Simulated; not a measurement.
**Ti–O bond length (Å) in related cells**

A. BaTiO3 (cubic perovskite, Pm-3m)
B. BaTiO3 (P4mm)
C. BaTiO3 (Amm2)
D. BaTiO3 (R3m)

Plane-wave PAW calculations with the program, its PAW set soft_1. Each column's cells are at rest at that level. The structures are the rest points that the relaxations reached, not proven lowest. Atoms count as bonded under 1.18 times the sum of their covalent radii (1.35 for H and a metal); two metal atoms count in their first shell alone, and not where both have two or more other neighbours (but for close pairs of Ga, In, Hg or Tl). Mean, with the range where bonds differ.

| system | r2SCAN (own geometry) |
|---|---|
| A | 1.997 |
| B | 2.014 (1.822 to 2.290) |
| C | 2.017 (1.853 to 2.207) |
| D | 2.017 (1.872 to 2.162) |

With r2SCAN (own geometry) the value is lowest for A and highest for C and D.
